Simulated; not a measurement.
SnBi2Te4: response to strain

Base system: SnBi2Te4 (space group R-3m, No. 166; a = 4.407 Å, c = 41.233 Å (hexagonal axes); a cell from a computed database, its experimental status unchecked). Axes: x lies along a and z along c of the hexagonal cell.

Strains are applied to the cell and any free atomic positions relax; under biaxial strain the out-of-plane vector relaxes too.

Method: PBE-D3(BJ) (PAW, no spin-orbit coupling).

Notes on the quantities. energy relative to the base: free energy F.

```csv
change,width of the top valence band,energy relative to the base,hole mass,band gap,gap character
base,1.15 eV,0 meV/atom,"0.17 mₑ along k, 0.048 mₑ across (at T)",0.32 eV,direct at T
"biaxial strain −2.71 %, plane normal [001], relaxed out of plane",1.42 eV,+10 meV/atom,"0.16 mₑ along k, 0.049 mₑ across (at T)",0.19 eV,"indirect, T → L"
"biaxial strain −1.33 %, plane normal [001], relaxed out of plane",1.28 eV,+2.4 meV/atom,"0.17 mₑ along k, 0.048 mₑ across (at T)",0.37 eV,direct at T
"biaxial strain −1.18 %, plane normal [001], relaxed out of plane",1.26 eV,+1.9 meV/atom,"0.17 mₑ along k, 0.048 mₑ across (at T)",0.36 eV,direct at T
"biaxial strain +0.36 %, plane normal [001], relaxed out of plane",1.11 eV,+0.2 meV/atom,"0.17 mₑ along k, 0.049 mₑ across (at T)",0.31 eV,direct at T
"biaxial strain +0.78 %, plane normal [001], relaxed out of plane",1.07 eV,+0.8 meV/atom,"0.17 mₑ along k, 0.049 mₑ across (at T)",0.30 eV,direct at T
isotropic strain −1.27 %,[?],+6.4 meV/atom,"0.12 mₑ along k, 0.032 mₑ across (at T)",0.27 eV,direct at T
uniaxial strain ε_zz = −0.94 %,1.16 eV,+0.5 meV/atom,"0.15 mₑ along k, 0.042 mₑ across (at T)",[?],direct at T
tensor shear ε_yz = +0.72 %,–,+0.8 meV/atom,"0.054 mₑ along x, 0.045 mₑ along y, 0.17 mₑ along z (at T)",0.32 eV,direct at A
```

Problem. What belongs in the blanks?

Solution. 
- isotropic strain −1.27 %, width of the top valence band: 1.31 eV
- uniaxial strain ε_zz = −0.94 %, band gap: 0.29 eV

Spin-orbit coupling, missing from the scalar runs, can matter with Bi and Te. Effective masses come from finite differences of ±0.01 Å⁻¹. Along k means along the line from Γ to the band edge. Whether these cells are dynamically stable was not tested. The program warned that a D3 coordination switch lies within reach, so dispersion energies are less smooth here. A zero or small gap of SnBi2Te4 under biaxial strain −2.71 %, plane normal [001], relaxed out of plane, SnBi2Te4 under biaxial strain +0.78 %, plane normal [001], relaxed out of plane, SnBi2Te4 under isotropic strain −1.27 % and SnBi2Te4 under uniaxial strain ε_zz = −0.94 % can be the functional's error rather than a property of the material. k-point labels follow each cell's own Brillouin zone.
